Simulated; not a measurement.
Start from SrCl₂ in the fluorite structure (space group Fm-3m, No. 225; a = 7.0410 Å). Axes: x, y, z lie along the cube axes.

The values are results of an electronic-structure code, PBE, PAW, cutoff 420 eV, no spin-orbit coupling, not measurements.

For the base:

- Band gap = 5.24 eV
- Shortest interatomic distance = 3.049 Å

Perturbation: tensile biaxial strain of 3.00 % in the plane normal to [001], as in epitaxy on a mismatched substrate; the out-of-plane cell vector and the atoms relax.

Task: How does this affect the band gap?

Result: The band gap decreases by 0.382 eV to 4.85 eV.

Task: What happens to the ratio −ε⊥/ε∥?

Result: The ratio −ε⊥/ε∥ amounts to 0.46.

Task: What does the calculation give for the shortest interatomic distance after the change?

Result: The shortest interatomic distance grows by 0.048 Å to 3.097 Å.

Whether these cells are dynamically stable was not tested.
